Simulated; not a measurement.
MgSe with two functionals, x(Mo) = 0.667, 6 atoms, I4/mmm

Consider MgSe in the rock salt structure (space group Fm-3m, No. 225; a = 5.5084 Å).

(Cell as relaxed with PBE.)

Levels (PAW): PBE (420 eV, spin-orbit coupling left out); PBEsol (420 eV, scalar-relativistic without spin-orbit coupling).

Each level relaxes its own structure.

```tsv
base	PBE	PBEsol
volume per atom	20.89 Å³	20.23 Å³
lattice parameter a	5.508 Å	5.450 Å
band gap	1.77 eV	1.78 eV
```

One thing is altered: a fraction x = 0.667 of the Se sites is given to Mo, ordered in a cell of 6 atoms (starting symmetry I4/mmm) and fully relaxed.

```csv
quantity,PBE,PBEsol
mixing energy (to 0.01 eV only: unlike meshes or grids) (against an end that may be hypothetical),-0.57 eV/atom,[?]
shortest interatomic distance,2.460 Å,[?]
band gap,zero,[?]
```

What does PBEsol give?


- mixing energy (to 0.01 eV only: unlike meshes or grids) (against an end that may be hypothetical), PBEsol: -0.60 eV/atom
- shortest interatomic distance, PBEsol: 2.436 Å
- band gap, PBEsol: zero

PBE's mixing energy lies 0.03 eV/atom above PBEsol's; PBE's shortest interatomic distance lies 0.0246 Å above PBEsol's (1.0 %); the two agree on the band gap. Neither level is exact; PBEsol is the comparison here, not a measurement.

Each cell is one ordered arrangement of few atoms, which overstates ordering effects compared with a random alloy. No phonon test of stability was made. The final runs are not spin-polarised. MgMo has a high density of states at the Fermi level and may be magnetic at this level. Under x(Mo) = 0.667, 6 atoms, I4/mmm and x(Mo) = 0.667, 6 atoms, I4/mmm the cell changed shape so far that it is another structure.
